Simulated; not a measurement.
Starting structure for S on the 1x1 (10-10) surface of wurtzite ZnO (cut with top plane O + Zn), one in a 1x1 cell, started at the site 'hollow O'.

Host crystal: wurtzite ZnO, with a band gap (PBE, scalar-relativistic without spin-orbit coupling).

```
CELL_PARAMETERS angstrom
      3.27949     0.00000     0.00000
      0.00000     5.29379     0.00000
      0.00000     0.00000    28.50000
ATOMIC_POSITIONS crystal
  O  0.50000 0.37743 0.33452
  Zn 0.50000 0.03125 0.34633
  O  0.00000 0.87215 0.36753
  Zn 0.00000 0.49479 0.36289
  O  0.00000 0.37176 0.43285
  Zn 0.00000 0.99599 0.43628
  O  0.50000 0.87015 0.46746
  Zn 0.50000 0.49048 0.46515
  O  0.50000 0.37015 0.53254
  Zn 0.50000 0.99048 0.53485
  O  0.00000 0.87176 0.56715
  Zn 0.00000 0.49599 0.56372
  O  0.00000 0.37215 0.63247
  Zn 0.00000 0.99479 0.63711
  O  0.50000 0.87743 0.66548
  Zn 0.50000 0.53125 0.65367
  S  0.25000 0.76302 0.71671
```

Level of theory: PBE (plane waves to 420 eV, PAW).

Slab: 17 atoms, 9.4 Å thick at the start under the adsorbate (thin: gaps and levels are the slab's own); k 6x4x1, smearing 0.01 eV, dipole-corrected; 8 atoms held, the rest relaxed; no symmetry held; spin-polarised, no spin-orbit, no U, no dispersion correction. Held atoms (counted from 1): 1, 2, 3, 4, 5, 6, 7, 8.

Question: Which atoms move most when this structure relaxes, how far, and what energy is gained?

Answer: the energy falls by 1.17 eV; the adsorbate paired with a surface O atom. The run ends with a moment of 0.1 μB a cell, but the number of filled bands differs between k-points, so this small moment hangs on the k-mesh and is no sign of magnetism. At the end it is bonded to O + Zn. In PBE it is, or lies within 0.03 eV of, the lowest of the starts that converged. Moves over a fifth of the largest (Å, atoms counted from 1):

```csv
atom,Δx,Δy,Δz
Zn16,-0.02,-0.51,0.48
O15,0.02,0.59,0.21
S17,0.58,0.05,0.05
Zn14,0.01,0.02,-0.15
```

Path of the relaxation:

```tsv
step	E − E_final (eV)
1	1.165
2	0.716
4	0.305
5	0.181
7	0.029
8	0.009
11	0.001
12	0.000
```
